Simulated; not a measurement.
## (Co,Rh)Si: CoRh$_{3}$Si$_{4}$

A 16-atom cell of (Co,Rh)Si started in the FeSi (B20) type structure, site fractions Co 0.250, Rh 0.750, short-range order -0.11 in the first shell of the mixed sites (0 is random, a negative value favours unlike neighbours), space group P1 at the end.

The mixing enthalpy is taken against the end members in the FeSi (B20) type type (which need not be the stable form of CoSi and RhSi), relaxed in the same cell and mesh.

All values below come from PBE (plane waves to 420 eV, PAW). Spin–orbit coupling is left out; the runs are not spin-polarised. Its k-point mesh 7×6×6, Fermi–Dirac width 0.05 eV.

* **volume per atom**: 12.63 Å³
* **Rh–Si bonds**: 2.509 Å on average, from 2.415 to 2.627 (42)
* **Co–Si bonds**: 2.451 Å on average, from 2.371 to 2.536 (14)
* **mixing enthalpy per site of the mixed sublattice**: 49 meV
* **departure of the mean lattice parameter from Vegard's line**: +0.3 %

```yaml
crystal:
  lattice:
    - [4.65593, -0.01196, 4.65866]
    - [-0.01032, 4.65634, 4.65703]
    - [0.00989, -4.66005, 4.66073]
  atoms:
    - { symbol: Rh, position: [0.84732, 0.07897, 0.42431] }
    - { symbol: Rh, position: [0.85870, 0.56988, 0.92555] }
    - { symbol: Rh, position: [0.65127, 0.27765, 0.92359] }
    - { symbol: Rh, position: [0.64287, 0.77764, 0.43190] }
    - { symbol: Co, position: [0.34976, 0.57843, 0.72646] }
    - { symbol: Rh, position: [0.34923, 0.07411, 0.22234] }
    - { symbol: Co, position: [0.14955, 0.07069, 0.92456] }
    - { symbol: Rh, position: [0.15126, 0.57666, 0.42771] }
    - { symbol: Si, position: [0.16374, 0.41646, 0.07130] }
    - { symbol: Si, position: [0.15809, 0.91663, 0.58930] }
    - { symbol: Si, position: [0.34191, 0.23958, 0.58469] }
    - { symbol: Si, position: [0.33608, 0.74050, 0.06727] }
    - { symbol: Si, position: [0.64723, 0.92430, 0.76745] }
    - { symbol: Si, position: [0.66010, 0.41698, 0.26614] }
    - { symbol: Si, position: [0.83522, 0.42551, 0.57861] }
    - { symbol: Si, position: [0.85764, 0.91601, 0.06882] }
```
